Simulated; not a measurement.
End structure of H2 on monolayer 1H MoS2, one in a 3x3 cell, started at the site 'hollow S-S-S':

Host crystal: monolayer 1H MoS2, with a band gap (PBE, scalar-relativistic without spin-orbit coupling).

```yaml
crystal:
  lattice:
    - [9.55396, 0.00000, 0.00000]
    - [-4.77698, 8.27397, 0.00000]
    - [0.00000, 0.00000, 22.50000]
  atoms:
    - { symbol: Mo, position: [0.11100, 0.22210, 0.50003] }
    - { symbol: Mo, position: [0.11097, 0.55551, 0.50001] }
    - { symbol: Mo, position: [0.11102, 0.88894, 0.50002] }
    - { symbol: Mo, position: [0.44458, 0.22230, 0.49996] }
    - { symbol: Mo, position: [0.44444, 0.55556, 0.50000] }
    - { symbol: Mo, position: [0.44449, 0.88903, 0.50000] }
    - { symbol: Mo, position: [0.77767, 0.22229, 0.49996] }
    - { symbol: Mo, position: [0.77766, 0.55539, 0.49996] }
    - { symbol: Mo, position: [0.77786, 0.88895, 0.50001] }
    - { symbol: S, position: [0.22243, 0.11122, 0.56921] }
    - { symbol: S, position: [0.22215, 0.44439, 0.56922] }
    - { symbol: S, position: [0.22219, 0.77781, 0.56921] }
    - { symbol: S, position: [0.55558, 0.11122, 0.56924] }
    - { symbol: S, position: [0.55555, 0.44442, 0.56922] }
    - { symbol: S, position: [0.55557, 0.77784, 0.56922] }
    - { symbol: S, position: [0.88871, 0.11121, 0.56921] }
    - { symbol: S, position: [0.88875, 0.44439, 0.56923] }
    - { symbol: S, position: [0.88873, 0.77753, 0.56920] }
    - { symbol: S, position: [0.22225, 0.11115, 0.43078] }
    - { symbol: S, position: [0.22213, 0.44437, 0.43083] }
    - { symbol: S, position: [0.22218, 0.77781, 0.43082] }
    - { symbol: S, position: [0.55554, 0.11112, 0.43070] }
    - { symbol: S, position: [0.55549, 0.44447, 0.43071] }
    - { symbol: S, position: [0.55558, 0.77784, 0.43081] }
    - { symbol: S, position: [0.88882, 0.11114, 0.43077] }
    - { symbol: S, position: [0.88887, 0.44444, 0.43071] }
    - { symbol: S, position: [0.88882, 0.77771, 0.43078] }
    - { symbol: H, position: [0.96559, 0.00998, 0.70374] }
    - { symbol: H, position: [0.04407, 0.00976, 0.70370] }
```

Slab: 29 atoms; k 2x2x1, smearing 0.01 eV, dipole-corrected; 1 atoms held, the rest relaxed; no symmetry held; no spin, no spin-orbit, no U. At the end no host atom lies within bonding distance. In D3-corrected PBE it is, or lies within 0.03 eV of, the lowest of the starts that converged.

A negative adsorption energy means that the adsorbate is more stable on the surface than in its reference.

Problem. What is the computed adsorption energy against H2(g) (PBE with D3(BJ) dispersion run with an electronic-structure code)?

Solution. -5.7 kJ/mol

Problem. Estimate the change of the step from the bottom to the top vacuum level, against the clean slab that PBE with D3(BJ) dispersion returns for this input.

Solution. -0.010 eV
